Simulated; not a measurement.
Registries of Zr-slab on WSe2 (WSe2 trigonal-prismatic (1H); layers strained to one cell); energies are over the lowest registry tried, which need not be among these:

A. parallel, no shift, started at 2.9 Å; facing Zr over W (hollow of the Se layer)
B. antiparallel, shifted by (1/3,2/3), started at 2.9 Å; facing Zr over the empty centre of the W–Se hexagon
C. parallel, shifted by (1/3,2/3), started at 2.9 Å; facing Zr atop Se
D. parallel, shifted by (2/3,1/3), started at 2.9 Å; facing Zr over the empty centre of the W–Se hexagon
E. antiparallel, shifted by (2/3,1/3), started at 2.9 Å; facing Zr over W (hollow of the Se layer)

Levels used, each named beside its values: PBE+D3(BJ) (plane waves to 420 eV, PAW); PBE (plane waves to 420 eV, PAW); r2SCAN (plane waves to 500 eV, PAW). Geometries and values that name no level are of the first. Spin–orbit coupling is left out; with elements this heavy it can move edges by tenths of an eV. A dipole correction is on.

Question: Order them by energy over the lowest registry, lowest first.

Answer: A (0.0 meV/Å²), E (8.8 meV/Å²), C (43.0 meV/Å²), B (44.4 meV/Å²), D (48.5 meV/Å²)
